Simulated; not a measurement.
Predicting one run from its neighbours: the energy against the mesh, GaAs (R3m, 2 atoms in the cell)

```
GaAs
1.0
    0.00000     2.83913     2.83913
    2.83913     0.00000     2.83913
    2.83913     2.83913     0.00000
Ga As
1 1
Direct
  0.00508   0.00508   0.00508
  0.25000   0.25000   0.25000
```

Level of theory: PBEsol, default PAW files made with PBE (plane waves).

Base settings: basis.ecutwfc = 30.9 Ry; kpoints.mp_grid.grid = 8 8 8; hamiltonian.xc = pbesol; hamiltonian.pseudopotentials = {kind: paw} (the program's default PAW files); scf.occupations.method = fermi_dirac; scf.occupations.width = 0.0015 Ry.

The last step of the ladder, which sets the zero, is kpoints.mp_grid.grid = 22 22 22.

The starting cell has typed, rounded lattice constants, without a prior relaxation at this level. Its lattice was rescaled by up to half a per cent. One atom was moved a little off its site on purpose.

The meshes are centred on Γ.

In a gapped crystal the sum over the mesh converges exponentially with the size of the supercell that the mesh stands for: ln(ΔF) = a + b·N.

```
kpoints.mp_grid.grid  divisions along the first axis  F less the last step's (meV/atom)  ln of it
--------------------  ------------------------------  ---------------------------------  --------
5 5 5                                              5                              33.52     3.512
6 6 6                                              6                              13.51     2.603
7 7 7                                              7                                  ?         ?
8 8 8                                              8                               2.84     1.044
9 9 9                                              9                               1.43     0.358
```

Task: Fit the line to the 4 rows given and predict the withheld one.

Result: Means: x̄ = 7.0000, ȳ = 1.8793. Σ(x − x̄)(y − ȳ) = -7.867 and Σ(x − x̄)² = 10.00, so b = -0.7867 and a = ȳ − b·x̄ = 7.3862; each further division cuts the miss by a factor of 2.2. The largest residual of the fitted rows is 0.063. At x = 7 the line gives 1.879, that is 6.55 meV/atom. The run gave 5.97 meV/atom, a miss of 0.58 meV/atom (10 %). The table is a window of a longer ladder. The rows were chosen because the form fits them, the withheld one included, so this shows the method and is no test of the form.

Left out of this page: 11 runs of the series outside the window shown, repeating another row's setting, or not comparable.

Keys are those of the program.
